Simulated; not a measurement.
The reference is Na₂S in the anti-fluorite structure (space group Fm-3m, No. 225; a = 6.568 Å). Axes: x, y, z lie along the cube axes.

Calculations: plane-wave PAW DFT at the PBE level (unnamed code 420 eV), no SOC.

One thing is altered: tensor shear ε_xy = +0.86 % (engineering shear γ = 0.0172); the atoms relax in the strained cell.

Question: Predict the stress tensor and what it implies for the stiffness.

Answer: Stress of the strained cell less that of the base (GPa, compression positive):
```
   0.01   -0.31    0.00
  -0.31    0.01    0.00
   0.00    0.00    0.01
```

Then −Δσ/γ with γ = 2ε = 0.0172 gives relaxed-ion elastic constants: C66 ≈ 18 GPa.

No phonon test of stability was made.
